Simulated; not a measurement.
## WTe2 (P-3m1, No. 164, 12 atoms in the cell; start mp-1028586; a measured phase of this formula has another space group)

The numbers are results of LDA (PAW), not measurements.

Numerical settings: plane-wave cutoff 520 eV, 12×12×1 k mesh (along the axes of the cell as run), Fermi–Dirac smearing 0.01 eV, no spin polarisation, scalar-relativistic PAW data made under PBE.

The cell is a hypothetical slab of four WTe2 layers with trigonal-prismatic W, with a wide vacuum between its repeats along c. It is not bulk WTe2, whose usual Td phase is a semimetal.

Cell (relaxed at this level):

```
CELL_PARAMETERS angstrom
      3.47436     0.00000     0.00000
     -1.73718     3.00888     0.00000
      0.00000     0.00000    37.23078
ATOMIC_POSITIONS crystal
  Te 0.33333 0.66667 0.95563
  Te 0.66667 0.33333 0.04437
  Te 0.33333 0.66667 0.32661
  Te 0.66667 0.33333 0.67339
  Te 0.66667 0.33333 0.77021
  Te 0.33333 0.66667 0.22979
  Te 0.66667 0.33333 0.14129
  Te 0.33333 0.66667 0.85871
  W  0.33333 0.66667 0.72173
  W  0.66667 0.33333 0.27827
  W  0.33333 0.66667 0.09283
  W  0.66667 0.33333 0.90717
```

For WTe2 (P-3m1, No. 164, 12 atoms in the cell; start mp-1028586; a measured phase of this formula has another space group), the band gap of this four-layer slab is 0.93 eV (on the SCF k mesh) and the Γ–Γ gap is 3.13 eV.

Note: the relaxation could not lower the start's symmetry, so the cell can be a saddle point above a distorted one.

Spin–orbit coupling is not included; with these elements it can move the gap by several tenths of an eV or more.

The result took very roughly 10 core-minutes.

A start named mp-… is a Materials Project structure, which need not be a measured phase.
